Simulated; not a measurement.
rock-salt MgO (1 1 0) on diamond (1 1 0) (film strained to the substrate, faces as cut)

A periodic stack without vacuum, rock-salt MgO (1 1 0) on diamond (1 1 0) (film strained to the substrate, faces as cut): substrate slab C72, film Mg16O16, surface cells [[-1, 2], [-1, -1]] and [[0, 2], [-1, 0]], film strained by +2.8 and +2.8 %, faces C/C and MgO/MgO as cut (like faces can put a slab off its formula).

The start was prepared with a machine-learned potential, and the result is one local minimum, with the in-plane cell held and forces under 0.04 eV/Å; the film can end far from its bulk form.

Method: PBE (plane waves to 420 eV, PAW). No spin–orbit coupling; PBE gaps are too small against experiment. Its k-point mesh 4×5×1, Fermi–Dirac width 0.05 eV.

The interface area comes out as 27.1 Å² and the period comes out as 27.99 Å. The gaps between the outermost planes at the two interfaces is 1.38 and 1.39 Å. The C–Mg contacts across the interfaces within 1.22 times the sum of covalent radii is 8, mean 2.31 Å and the C–O contacts across the interfaces within 1.22 times the sum of covalent radii is 2, mean 1.47 Å. The spin-polarised check at this geometry is falls back to no moment.

```xyz
104
Lattice="6.1858 -0.0004 -0.0624 -0.0002 4.3739 -0.0522 -1.3160 -2.5250 28.0329" Properties=species:S:1:pos:R:3 pbc="T T T"
C      5.6195     2.4981     2.0534
C      1.4634     1.0146     2.1647
C      3.5317     3.9291     2.0559
C     -0.0482     1.0556     2.1746
C      1.9999     3.9518     2.0966
C      4.0927     2.5367     2.0658
C      1.4304     3.0921     1.0309
C      3.4713     1.6566     1.0443
C      5.5813     0.3175     0.9357
C      1.9966     1.7699     0.9376
C      4.1248     0.4139     1.0357
C     -0.0297     3.3062     0.7682
C      3.5765    -0.3870     4.6702
C      5.6391     2.5301     4.6090
C      1.5164     1.0680     4.6851
C      4.0953     2.5321     4.6300
C     -0.0310     1.0728     4.6970
C      2.0321    -0.3885     4.6929
C      5.6251     0.3351     3.3891
C      1.5007     3.2303     3.4038
C      3.5680     1.7848     3.3868
C     -0.0417     3.2517     3.3841
C      2.0183     1.7778     3.4069
C      4.0804     0.3338     3.3955
C      1.5424     1.1016     7.2064
C      3.6041    -0.3555     7.1982
C      5.6660     2.5600     7.1433
C      2.0576    -0.3562     7.2172
C      4.1201     2.5609     7.1586
C     -0.0042     1.1023     7.2200
C      3.5916     1.8160     5.9105
C      5.6532     0.3594     5.9095
C      1.5288     3.2718     5.9172
C      4.1072     0.3593     5.9217
C     -0.0173     3.2753     5.9260
C      2.0452     1.8147     5.9304
C      5.6922     2.5895     9.6745
C      1.5680     1.1317     9.7315
C      3.6300    -0.3236     9.7226
C      0.0220     1.1315     9.7436
C      2.0836    -0.3250     9.7425
C      4.1461     2.5931     9.6833
C      1.5549     3.3039     8.4421
C      3.6176     1.8472     8.4357
C      5.6794     0.3886     8.4330
C      2.0711     1.8464     8.4547
C      4.1327     0.3893     8.4466
C      0.0090     3.3049     8.4573
C      3.6566    -0.2866    12.2465
C      5.7165     2.6131    12.2164
C      1.5949     1.1572    12.2582
C      4.1741     2.6345    12.1961
C      0.0501     1.1557    12.2642
C      2.1069    -0.2938    12.2663
C      5.7062     0.4181    10.9562
C      1.5796     3.3327    10.9710
C      3.6431     1.8796    10.9596
C      0.0358     3.3346    10.9914
C      2.0986     1.8778    10.9830
C      4.1587     0.4231    10.9679
C      1.5511     1.0768    14.6227
C      3.6802    -0.2768    14.7223
C     -0.4839     2.5550    14.9005
C      2.2046    -0.1655    14.6074
C      4.2459     2.7728    14.5699
C      0.0942     1.1719    14.7188
C      3.6757     1.9144    13.5031
C      5.7231     0.4352    13.4791
C      1.5818     3.3274    13.5365
C      4.2111     0.4761    13.4877
C      0.0544     3.3668    13.5457
C      2.1429     1.9349    13.5457
Mg     1.3793    -1.6604    18.0476
Mg     4.3911    -1.6501    18.1385
Mg     2.9128     0.5286    16.7015
Mg    -0.2769     0.5016    16.6928
Mg     4.4745    -1.6191    21.0997
Mg     1.3891    -1.6179    21.0990
Mg    -0.1664     0.5459    19.6139
Mg     2.9067     0.5544    19.6153
Mg     1.4285    -1.5857    24.0737
Mg     4.5050    -1.5762    24.0751
Mg     2.9480     0.5870    22.5876
Mg    -0.1367     0.5881    22.5934
Mg     4.6047    -1.5361    26.9920
Mg     1.4254    -1.5573    26.9875
Mg    -0.0601     0.6181    25.5652
Mg     2.9515     0.6289    25.6292
O      2.9287    -1.7957    16.8816
O     -0.1511    -1.4368    16.3294
O      1.2997     0.5110    18.0828
O      4.4837     0.5203    18.1082
O     -0.1740    -1.6470    19.5652
O      2.9223    -1.6304    19.6894
O      4.4869     0.5680    21.0857
O      1.3794     0.5690    21.0740
O      2.9590    -1.6001    22.6162
O     -0.1482    -1.5993    22.6057
O      1.4168     0.5991    24.0032
O      4.5123     0.6162    24.1250
O     -0.1469    -1.5513    25.5836
O      3.0351    -1.5409    25.6044
O      4.5083     0.4040    27.3563
O      1.4165     0.7692    26.8100
```
